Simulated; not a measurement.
```
CELL_PARAMETERS angstrom
      3.18494     0.00000     0.00000
     -1.59247     2.75824     0.00000
      0.00000     0.00000    19.01227
ATOMIC_POSITIONS crystal
  Mo 0.66667 0.33333 0.50000
  S  0.33333 0.66667 0.41781
  S  0.33333 0.66667 0.58219
```

Computed with HSE06, rigid bands (plane waves, PAW, scalar-relativistic). How the cell was made: cell and atoms relaxed with PBE.

**Question.** Predict the electron conductivity mass (n e² τ/σ) at 300 K, by direction if it differs.

**Answer.** 0.41 mₑ in the plane, the same in both directions, at light doping; the sheet doesn't conduct along its normal.

**Question.** And the band gap?

**Answer.** 2.13 eV at this level.

Rigid bands, one relaxation time for all states, no polarons. Spin-orbit coupling is left out; it splits the top of the valence band at K in this single layer, which lowers the gap by about half of the splitting. Geometry: cell and atoms relaxed with PBE.
